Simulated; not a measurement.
Take CdSiP$_{2}$ in the chalcopyrite structure (space group I-42d, No. 122; a = 5.644 Å, c = 10.500 Å) as the base. Axes: x, y, z lie along a, b, c of the conventional cell.

One thing is altered: biaxial strain +2.22 %, plane normal [001], relaxed out of plane (Cartesian); in-plane vectors clamped, the third vector and the atoms free.

Levels (PAW): PBEsol (420 eV, without spin-orbit coupling); r2SCAN (500 eV, no SOC); HSE06 (420 eV, scalar-relativistic without spin-orbit coupling).

At the geometry relaxed with PBEsol, these levels gave the following band gaps, in shuffled order: (a) 1.77 eV, (b) 1.04 eV, (c) 1.38 eV.

### Question
Match each gap to its level.

### Answer
(a) HSE06; (b) PBEsol; (c) r2SCAN.

Single points use the geometry relaxed with PBEsol. Stability against distortions was not tested.
